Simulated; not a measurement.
```xyz
96
Lattice="29.380 0.000 0.108 14.690 16.963 -1.353 0.000 0.000 2.597" Properties=species:S:1:pos:R:3 pbc="T T T"
V      3.589     2.114     0.077
V      6.055     2.121     0.997
V     -0.068    -0.022     0.117
V      2.364    -0.008     0.944
V      4.821     0.011     1.832
V     30.527     2.105     1.924
V     11.027     2.112     0.416
V     13.514     2.105     1.421
V      7.297     0.015     0.180
V      9.784     0.008     1.185
V     12.274     0.004     2.214
V      8.537     2.116     1.985
V     11.045     6.271     0.465
V     13.545     6.295     1.547
V      7.273     4.227     0.152
V      9.778     4.210     1.204
V     12.288     4.210     2.256
V      8.519     6.281     1.942
V     11.030    10.539    -1.126
V     13.454    10.533    -0.549
V      7.315     8.409    -0.201
V      9.794     8.311     1.184
V     12.263     8.388     2.581
V     37.930    10.546     0.975
V     18.447     2.129     0.657
V     20.879     2.143     1.484
V     14.756    -0.001     0.605
V     17.222     0.006     1.524
V     19.664     0.015     2.382
V     15.990     2.109     2.366
V     18.460     6.372     0.783
V     20.890     6.408     1.588
V     14.778     4.203     0.645
V     17.241     4.225     1.562
V     19.677     4.263     2.411
V     16.013     6.318     2.512
V     18.320    10.622    -1.542
V     20.772    10.674    -0.689
V     14.729     8.409     0.938
V     17.181     8.462     1.790
V     19.628     8.532     2.614
V     15.873    10.551     0.231
V     18.260    14.858    -1.313
V     20.723    14.880    -0.397
V     14.611    12.675    -1.339
V     17.042    12.711    -0.535
V     19.488    12.765     0.333
V     15.824    14.820     0.434
V     25.698     2.120     0.389
V     28.107     2.105     1.134
V     22.084     0.015     0.575
V     24.493     0.000     1.320
V     26.900    -0.015     2.053
V     23.291     2.135     2.253
V     25.709     6.401     0.387
V     28.103     6.377     1.040
V     22.097     4.274     0.599
V     24.503     4.265     1.327
V     26.897     4.248     2.044
V     23.308     6.407     2.327
V     25.708    10.772    -0.934
V     28.187    10.674     0.450
V     22.047     8.550     0.797
V     24.471     8.544     1.373
V     26.951     8.537     1.978
V     23.238    10.695     0.265
V     25.723    14.873    -0.955
V     28.228    14.856     0.097
V     21.956    12.788    -1.298
V     24.456    12.812    -0.216
V     26.982    12.802     0.904
V     23.213    14.873     0.590
V     32.942     6.337     0.018
V      6.024     6.319     0.863
V     29.303     4.231     0.186
V     31.730     4.223     0.999
V      4.797     4.223     1.782
V     30.509     6.362     1.781
V     33.101    10.593    -0.367
V     35.509    10.566     0.405
V     29.373     8.517    -0.048
V     31.780     8.490     0.723
V     34.223     8.440     1.554
V     30.658    10.643     1.400
V     33.152    14.860    -0.642
V     35.579    14.852     0.171
V     29.477    12.764    -0.614
V     31.940    12.746     0.339
V     34.372    12.721     1.172
V     30.704    14.860     1.064
V     40.378    14.818    -0.971
V     13.404    14.809    -0.351
V     36.779    12.706    -0.683
V     39.173    12.682    -0.031
V     12.193    12.676     0.518
V     37.984    14.835     0.909
```

Relaxed with PBE run with an electronic-structure code.

**Question.** Which line defects does this cell hold, and where do they run?

**Answer.** V (bcc), 1/2<111> screw dipole: two lines along the third cell vector, Burgers vector (0.00, 0.00, 2.60) Å and its opposite, glide plane {110}, near (x, y) = (10, 10) Å and (26, 9) Å.
